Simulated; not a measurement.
## Tetragonal perovskite PbTiO₃

Method: PBEsol (PAW).

Run with plane-wave cutoff 520 eV, 6×6×6 k mesh, no spin polarisation, scalar-relativistic PAW data made under PBE.

Cell (relaxed at this level):

```xyz
5
Lattice="3.8594 0.0000 0.0000 0.0000 3.8594 0.0000 0.0000 0.0000 4.2657" Properties=species:S:1:pos:R:3 pbc="T T T"
Ti     1.9297     1.9297     2.2602
Pb     0.0000     0.0000    -0.0444
O      1.9297     1.9297     0.4992
O      0.0000     1.9297     2.6394
O      1.9297     0.0000     2.6394
```

```yaml
elastic constant C11: 239 GPa
elastic constant C12: 103 GPa
elastic constant C13: 72.0 GPa
elastic constant C33: 42.4 GPa
elastic constant C44: 54.5 GPa
elastic constant C66: 99.4 GPa
Voigt–Reuss–Hill bulk modulus: 71.4 GPa
polycrystal shear modulus (Hill average): 41.2 GPa
young_modulus: 104 GPa
poisson_ratio: 0.258
```

Measured, for comparison: elastic constant C11 237 GPa, elastic constant C12 90 GPa, elastic constant C13 70 GPa, elastic constant C33 60 GPa, elastic constant C44 69 GPa, elastic constant C66 104 GPa (room temperature, not corrected to a static lattice; as tabulated in arXiv:0803.1729). Computed (rounded) less measured: elastic constant C11 +0.8 %, elastic constant C12 +14 %, elastic constant C13 +3 %, elastic constant C33 -29 %, elastic constant C44 -21 %, elastic constant C66 -4 %. A static lattice is as a rule a little smaller and stiffer than an uncorrected measurement, which can account for part of this.

Elastic constants are with the ions relaxed.

Spin–orbit coupling is not included; it can shift volumes and moduli of such heavy elements.

Computed values are for the static lattice.
